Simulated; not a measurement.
# Effective masses and thermopower of CdS under load (space group Imm2)

Data:

```yaml
crystal:
  lattice:
    - [0.05875, 3.00904, 2.82906]
    - [3.00904, 0.05875, 2.82906]
    - [3.06779, 3.06779, 0.00000]
  atoms:
    - { symbol: Cd, position: [0.00453, 0.00453, 0.99547] }
    - { symbol: S, position: [0.24547, 0.24547, 0.25453] }
```

Computed with r2SCAN with spin-orbit coupling, rigid bands (plane waves, PAW). Condition of this run: uniaxial stress along [110] of -2 GPa (compression positive) (the target of the relaxation). How the cell was made: cell and atoms relaxed with r2SCAN, then loaded as said.

```json
{
 "band_gap": "1.41 eV",
 "electron conductivity mass (300 K, dilute)": "0.164 (x), 0.164 (y), 0.161 (z) mₑ",
 "hole conductivity mass (300 K, dilute)": "0.88 (x), 0.88 (y), 0.59 (z) mₑ",
 "effective density of states N_c (300 K)": "1.6e18 cm⁻³",
 "effective density of states N_v (300 K)": "1.9e19 cm⁻³",
 "density_of_states_mass_electrons": "0.162 mₑ",
 "density_of_states_mass_holes": "0.82 mₑ",
 "Seebeck coefficient, n-type 1e19 cm⁻³, 300 K": "-97 μV/K",
 "best n-type power factor at 300 K for τ = 10 fs (best axis; densities from 1e16 to 1e21 cm⁻³ tried, whether or not they can be reached)": "1.52 μW/(cm·K²) at 3e18 cm⁻³",
 "Seebeck coefficient, p-type 1e19 cm⁻³, 300 K": "312 μV/K",
 "best p-type power factor at 300 K for τ = 10 fs (best axis; densities from 1e16 to 1e21 cm⁻³ tried, whether or not they can be reached)": "12.3 μW/(cm·K²) at 3e20 cm⁻³"
}
```

Rigid bands; masses and Seebeck coefficients take one relaxation time τ for all states and one kind of carrier; polarons and phonon drag are left out.

This is zincblende CdS under tension along [110], which lowers its symmetry to Imm2; Imm2 is not a separate polymorph. The form stable at room temperature and pressure is wurtzite (space group No. 186).
